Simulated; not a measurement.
**A slab of composition GeH (4 atoms a cell, 3.8 Å from the lowest to the highest atom), a constructed model, named by its composition alone, at the in-plane lattice given**

These are PBE (plane waves to 420 eV, PAW) values and carry that method's errors.

Model: 4-atom slab, 6x6x1 mesh, Fermi-Dirac 0.025 eV, dipole correction, all atoms relaxed; held to the start's symmetry, so lower structures may exist; no spin, no spin-orbit, no U.

End structure:

```yaml
crystal:
  lattice:
    - [4.06000, 0.00000, 0.00000]
    - [2.03000, 3.51606, 0.00000]
    - [0.00000, 0.00000, 27.00000]
  atoms:
    - { symbol: Ge, position: [0.00000, 0.00000, 0.35487] }
    - { symbol: Ge, position: [0.33333, 0.33333, 0.38217] }
    - { symbol: H, position: [0.00000, 0.00000, 0.29737] }
    - { symbol: H, position: [0.33333, 0.33333, 0.43966] }
```

```json
{
 "gap_of_the_slab_on_its_k_mesh": "1.04 eV",
 "highest_filled_level_below_the_top_vacuum_level": "4.92 eV",
 "cost": "around 90 core-seconds (rough)"
}
```
